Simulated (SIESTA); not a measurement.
A self-consistent single point of Na2Se (Fm-3m, 3 atoms in the cell) with SIESTA.

Level of theory: LDA PW92, numerical atomic orbitals DZP, PseudoDojo LDA standard norm-conserving potentials (rewritten from UPF to PSML) (SIESTA).

```xyz
3
Lattice="0.0000 3.3798 3.3798 3.3798 0.0000 3.3798 3.3798 3.3798 0.0000" Properties=species:S:1:pos:R:3 pbc="T T T"
Na     1.6899     1.6899     1.6899
Na     5.0697     5.0697     5.0697
Se     0.0000     0.0000     0.0000
```

Reference input (self-consistent single point, DFT, GGA PBEsol, numerical atomic orbitals DZP, PseudoDojo PBEsol standard norm-conserving potentials (rewritten from UPF to PSML)): XC.functional = GGA; XC.authors = PBEsol; potentials = PseudoDojo PBEsol standard; PAO.BasisSize = DZP; PAO.EnergyShift = 0.005 Ry; MeshCutoff = 300 Ry; kgrid.MonkhorstPack = 7 7 7; OccupationFunction = FD; ElectronicTemperature = 50 meV; MaxSCFIterations = 150; SCF.Mixer.Method = Pulay; SCF.Mixer.Weight = 0.2. This run's input differs from it in these lines:

```diff
@@ -1,2 +1,2 @@
-# files in the folder: Na.psml Se.psml (PseudoDojo PBEsol standard)
+# files in the folder: Na.psml Se.psml (PseudoDojo LDA standard)
 SystemName  Na2Se
@@ -23,4 +23,4 @@
 
-XC.functional                GGA
-XC.authors                   PBEsol
+XC.functional                LDA
+XC.authors                   PW92
 PAO.BasisSize                DZP
```

Log, with long lists cut:

```
        iscf     Eharris(eV)        E_KS(eV)     FreeEng(eV)     dDmax    Ef(eV) dHmax(eV)
   scf:    1    -5779.967114    -5781.362727    -5781.362727  0.649129 -5.692206  3.226537
   scf:    2    -5781.874903    -5781.639671    -5781.639671  0.049700 -5.542654  1.989176
   scf:    3    -5781.837569    -5781.773860    -5781.773860  0.056848 -5.372290  0.649033
   scf:    4    -5781.780995    -5781.778463    -5781.778463  0.029346 -5.400934  0.155019
   scf:    5    -5781.779607    -5781.779211    -5781.779211  0.005115 -5.362885  0.019835
   scf:    6    -5781.779229    -5781.779222    -5781.779222  0.000699 -5.357568  0.001740
   scf:    7    -5781.779222    -5781.779222    -5781.779222  0.000088 -5.356557  0.000186
SCF Convergence by DM+H criterion
max |DM_out - DM_in|         :     0.0000878729
max |H_out - H_in|      (eV) :     0.0001863898
SCF cycle converged after 7 iterations

Using DM_out to compute the final energy and forces

siesta: E_KS(eV) =            -5781.7792

siesta: E_KS - E_eggbox =     -5781.7792

siesta: Atomic forces (eV/Ang):
     1   -0.000000   -0.000000   -0.000000
     2   -0.000000   -0.000000   -0.000000
     3    0.000000    0.000000    0.000000
   Tot   -0.000001   -0.000001   -0.000001
   Max    0.000000
   Res    0.000000    sqrt( Sum f_i^2 / 3N )
   Max    0.000000    constrained

Stress tensor Voigt[x,y,z,yz,xz,xy] (kbar):       12.45       12.45       12.45        0.00        0.00        0.00
(Free)E + p*V (eV/cell)    -5782.3793
Target enthalpy (eV/cell)    -5781.7792

   [... lines left out ...]
siesta: FreeEng =     -5781.779222
   [... lines left out ...]
siesta:     0.007772    0.000000    0.000000
siesta:     0.000000    0.007772    0.000000
siesta:     0.000000    0.000000    0.007772

siesta: Cell volume =         77.213522 Ang**3

siesta: Pressure (static):
siesta:                Solid            Molecule  Units
siesta:          -0.00008464         -0.00008464  Ry/Bohr**3
siesta:          -0.00777169         -0.00777168  eV/Ang**3
siesta:         -12.45162576        -12.45161131  kBar
```

The run converged in 7 iterations. Against the reference run the pressure goes from 0.32 to -1.25 GPa and the gap on the mesh goes from 2.069 to 1.938 eV.

The starting cell comes from a database of computed structures (which also holds hypothetical and non-ambient phases and stackings), without a prior relaxation at this level. Values carry the incompleteness of an atom-centred basis.
